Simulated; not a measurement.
Start of a relaxation of Bi2(Te,Se)3 alloy cell Bi2Se2Te (tetradymite start):

```xyz
20
Lattice="8.5267 0.0000 0.0000 -4.2633 7.3843 0.0000 0.0000 -2.4614 9.8222" Properties=species:S:1:pos:R:3 pbc="T T T"
Bi     0.0000     2.4614     1.9644
Bi    -2.1317     6.1536     1.9644
Bi     4.2633     2.4614     1.9644
Bi     2.1317     6.1536     1.9644
Bi     0.0000     2.4614     7.8578
Bi     2.1317    -1.2307     7.8578
Bi     4.2633     2.4614     7.8578
Bi     6.3950    -1.2307     7.8578
Te     4.2633     4.9229     9.8222
Te     6.3950     3.6921     0.0000
Se     4.2633     0.0000     0.0000
Se     2.1317     3.6921     0.0000
Se     0.0000     0.0000     6.2175
Se    -2.1317     3.6921     6.2175
Se     4.2633     0.0000     6.2175
Se     2.1317     3.6921     6.2175
Te     0.0000     4.9229     3.6048
Se     2.1317     1.2307     3.6048
Te     4.2633     4.9229     3.6048
Se     6.3950     1.2307     3.6048
```

Calculation: PBE+D3(BJ) (plane waves to 420 eV, PAW). No spin–orbit coupling. Its k-point mesh 3×3×3, Fermi–Dirac width 0.01 eV.

Held fixed: nothing of the cell; free forces relaxed under 0.03 eV/Å.

Problem. What does it relax into, and how much energy is released?

Solution. The energy falls by 0.552 eV, and the end has space group P1.

```xyz
20
Lattice="8.4468 -0.0033 -0.0009 -4.2263 7.3143 0.0075 -0.0001 -2.4282 9.7182" Properties=species:S:1:pos:R:3 pbc="T T T"
Bi     0.0323     2.4116     2.0329
Bi    -2.0721     6.1620     2.0155
Bi     4.1729     2.3692     1.9401
Bi     2.0534     6.0972     1.9310
Bi     0.0447     2.4662     7.7616
Bi     2.1569    -1.1740     7.7191
Bi     4.1867     2.4122     7.6930
Bi     6.3017    -1.2159     7.6436
Te     4.2163     4.8911     9.6615
Te     6.3362     3.6446     0.0008
Se     4.2299     0.0217    -0.0919
Se     2.1106     3.6359    -0.0126
Se     0.0151     0.0497     6.1960
Se    -2.1017     3.6470     6.2292
Se     4.2176     0.0361     6.0963
Se     2.1087     3.6350     6.1288
Te    -0.0024     4.8790     3.8131
Se     2.1196     1.2159     3.5974
Te     4.2101     4.8782     3.6947
Se     6.3147     1.1895     3.4782
```
